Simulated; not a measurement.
The parent structure is Sn in the diamond structure (space group Fd-3m, No. 227; a = 6.656 Å; relaxed with 0.1 eV smearing). Axes: x, y, z lie along the cube axes.

Method: PBE, PAW, cutoff 420 eV, no spin-orbit coupling.

One thing is altered: a pure shear with ε_xy = ε_yx = 0.0057; the atoms relax in the strained cell.

Problem. What does the calculation give for the stress after the change?

Solution. The stress (xx, yy, zz, yz, xz, xy; compression positive) comes out as (0.0, 0.0, 0.0, 0.0, 0.0, -0.3) GPa.

Problem. How does this affect the energy relative to the base?

Solution. The energy increases by 0.4 meV/atom.

No phonon test of stability was made.
